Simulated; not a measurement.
Unnamed-code run on ScAg2 (I4mm, 3 atoms in the cell): self-consistent single point.

Method: PBEsol, default PAW files made with PBE (plane waves; the unnamed code).

```xyz
3
Lattice="-1.7744 1.7744 4.4766 1.7744 -1.7744 4.4766 1.7744 1.7744 -4.4766" Properties=species:S:1:pos:R:3 pbc="T T T"
Sc     0.0000     0.0000     0.0500
Ag     0.0000     0.0000     5.9686
Ag     0.0000     0.0000     2.9846
```

Reference input (self-consistent single point, DFT, PBEsol, plane waves, default PAW files made with PBE): basis.ecutwfc = 420 eV; kpoints.mp_grid.grid = 13 13 13; hamiltonian.xc = pbesol; hamiltonian.pseudopotentials = {kind: paw} (the program's default PAW files); scf.occupations.method = fermi_dirac; scf.occupations.width = 0.1 eV. This run's input differs from it in these lines:

Unnamed-code input:
```diff
@@ -13,3 +13,3 @@
 kpoints:
-  mp_grid: { grid: [13, 13, 13] }
+  mp_grid: { grid: [6, 6, 6] }
 hamiltonian:
@@ -18,3 +18,3 @@
 scf:
-  occupations: { method: fermi_dirac, width: 0.1 eV }
+  occupations: { method: tetrahedron }
 output:
```

Output, abridged:

```
SCF iter   1: F=—  HF=-17156.841283 eV  |F-HF|=—  |Δ(HF+E_count)|=         —  Δρ=8.65e-3  dr2=3.93e-2  ethr=1.77e-3  ⟨swp⟩=4.5  Hψ=2981  notcnv=0
all-band conjugate gradients solve this SCF's bands
preconditioner: auto → Kerker (q_TF=auto, 2.665 Å⁻¹)
SCF iter   2: F=—  HF=-17156.831219 eV  |F-HF|=—  |Δ(HF+E_count)|=   1.01e-2  Δρ=2.73e-3  dr2=4.36e-3  ethr=8.03e-5  ⟨swp⟩=2.1  Hψ=1603  notcnv=0  defer=29
SCF iter   3: F=—  HF=-17156.830080 eV  |F-HF|=—  |Δ(HF+E_count)|=   1.14e-3  Δρ=9.78e-4  dr2=4.04e-4  ethr=8.89e-6  ⟨swp⟩=2.1  Hψ=1473  notcnv=0  defer=29
   [... lines left out ...]
SCF iter   6: F=—  HF=-17156.830029 eV  |F-HF|=—  |Δ(HF+E_count)|=   3.66e-6  Δρ=1.41e-5  dr2=1.49e-7  ethr=4.61e-9  ⟨swp⟩=2.0  Hψ=1349  notcnv=0  defer=29
SCF iter   7: F=-17156.830029 eV  HF=-17156.830029 eV  |F-HF|=6.13e-9  |Δ(HF+E_count)|=   1.30e-7  Δρ=3.88e-6  dr2=9.47e-9  ethr=2.04e-10  ⟨swp⟩=5.9  Hψ=3181  notcnv=0
the band table was not solved further: it holds the bands as the self-consistency loop left them (on a frozen-density pass, as that pass's own solve left …
SCF 1 converged in 7 iterations: F = -17156.830029 eV  dr2 = 9.47e-9
Stability not checked (fill_not_monotonic)
Free energy (F): -17156.830029 eV
Internal energy: -17156.830057 eV  (E = F + TS)
E sigma→0 (E₀):  -17156.830029 eV
Entropy (-TS):   0.000028 eV (0.009 meV/atom)
Fermi energy:    14.647174 eV
--- Forces (eV/Å), atoms counted from 1 ---
  atom   1  Sc     0.00000000     0.00000000    -0.28087479
  atom   2  Ag    -0.00000000     0.00000000     0.12547352
  atom   3  Ag     0.00000000     0.00000000     0.15538593
--- Stress (GPa, compression-positive) ---
       -3.468258       0.000000      -0.000000
        0.000000      -3.468258       0.000000
       -0.000000       0.000000      -4.653867
  P = ⅓ Tr σ = -3.8635 GPa (-38.635 kbar)
  The stress holds the Pulay correction. Without it, at fixed plane waves, as pw.x and ABINIT print it: P = -3.8940 GPa
```

The run converged in 7 iterations. Against the reference run the free energy rises by 12.6 meV/atom (in part because the reference's holds a smearing term -TS of -13.8 meV/atom, which is all but absent here), the pressure stays near -3.86 GPa while the zz stress (positive for compression) goes from -4.34 to -4.65 GPa and the largest force moves little (0.274 to 0.281 eV/Å). The forces on the two Ag atoms change more, from 0.151 and 0.123 to 0.125 and 0.155 eV/Å. With tetrahedron occupations a metal's forces and stress need not agree with its energy, so these shifts are not due to the coarser mesh alone.

The starting cell comes from a database of computed structures (which also holds hypothetical and non-ambient phases and stackings), without a prior relaxation at this level. Its lattice was rescaled by up to half a per cent. One atom was moved a little off its site on purpose. With a pressure of about -4 GPa the cell is away from its equilibrium volume at this level. The unnamed code's pressure includes its estimate of the finite-basis (Pulay) stress.
